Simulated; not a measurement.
# NH3 on the 1x1 (10-10) surface of wurtzite ZnO (cut with top plane O + Zn), one in a 2x1 cell, started at the site 'hollow O-O-Zn-Zn-Zn'

Host crystal: wurtzite ZnO, with a band gap (PBE, scalar-relativistic without spin-orbit coupling).

All values below come from PBE with D3(BJ) dispersion (plane waves to 420 eV, PAW).

Model: 36-atom slab, 9.4 Å thick at the start under the adsorbate (thin: gaps and levels are the slab's own), 3x4x1 mesh, Fermi-Dirac 0.01 eV, dipole correction, 16 atoms held, the rest relaxed; no symmetry held; no spin, no spin-orbit, no U. At the end it is bonded to Zn. In D3-corrected PBE it is, or lies within 0.03 eV of, the lowest of the starts that converged.

```yaml
adsorption energy against NH3(g): -1.25 eV
change_of_the_step_from_the_bottom_to_the_top_vacuum_level_against_the_clean_slab: -2.06 eV
energy_released_by_relaxation: 2.16 eV
height of the binding atom over the mean of the host atoms within 0.3 Å of the top one: 1.674 Å
nearest_host_atoms_of_the_binding_atom: Zn at 2.08 Å, O at 2.72 Å, O at 3.12 Å
largest_move_of_a_host_atom: 0.28 Å
note: in the relaxation the adsorbate left its starting site by 2.6 Å
cost: roughly 60 core-minutes
```

A negative adsorption energy means that the adsorbate is more stable on the surface than in its reference.
